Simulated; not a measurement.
Consider a 12-atom supercell of Rh in the fcc (Cu type) structure (space group Fm-3m, No. 225; a = 3.8303 Å) at its relaxed geometry.

Computed with DFT with PBE, PAW potentials and a 420 eV plane-wave cutoff, scalar-relativistic without spin-orbit coupling, earlier PAW set.

Base values:

- Pressure: 0.0 GPa
- Mean distance from the defect site to its nearest host atoms: 2.71 Å

It is then changed as follows: a neutral Co on a Rh site, atoms relaxed at fixed cell, starting from a slightly rattled geometry.

Question: Estimate the effect on the pressure.

Answer: The pressure goes from zero to -3.1 GPa.

Question: What does the calculation give for the mean distance from the defect site to its nearest host atoms after the change?

Answer: The mean distance from the defect site to its nearest host atoms decreases by 0.01 Å to 2.70 Å.

The magnetic state is the one reached from the starting moments; the real material's order can differ, and small cells can't hold many antiferromagnetic ones. In so small a cell the defect repeats every few ångströms: this is an ordered compound, not a dilute defect. Spin-polarised in the final run: Co on a Rh site; the other runs are not. The defect cell is spin-polarised and ends with 3.3 μB, a fractional moment that hangs on the mesh and smearing.
